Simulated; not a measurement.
## Effect of uniaxial strain ε_yy = −5.23 % on LaB6

Base system: LaB₆ (space group Pm-3m, No. 221; a = 4.155 Å). Axes: x, y, z lie along the cube axes.

The change: uniaxial strain ε_yy = −5.23 %, all other strain components held at zero; the atoms relax in the strained cell.

The values are results of an electronic-structure code, PBE, PAW, cutoff 420 eV, no spin-orbit coupling, not measurements. Γ-centred 11×11×11 mesh, Fermi–Dirac width 0.05 eV.

The volume per atom decreases by 0.54 Å³ (10.25 Å³ → 9.71 Å³) and the space group goes from Pm-3m (No. 221) to P4/mmm (No. 123). The shortest interatomic distance decreases by 0.089 Å, from 1.660 Å to 1.571 Å and the energy goes up by 45 meV/atom. The pressure (mean of the normal stresses, compression positive) goes from zero to 10.7 GPa and the band gap stays zero. The stress (xx, yy, zz, yz, xz, xy; compression positive) amounts to (1.9, 28.4, 1.9, 0.0, 0.0, 0.0) GPa (rough).

Without a gap, meshes like the base's 11×11×11 leave anisotropic stresses uncertain by several tenths of a GPa, and small strain energies with them. No phonon test of stability was made. The final runs are not spin-polarised. An odd electron count without spin: LaB6.
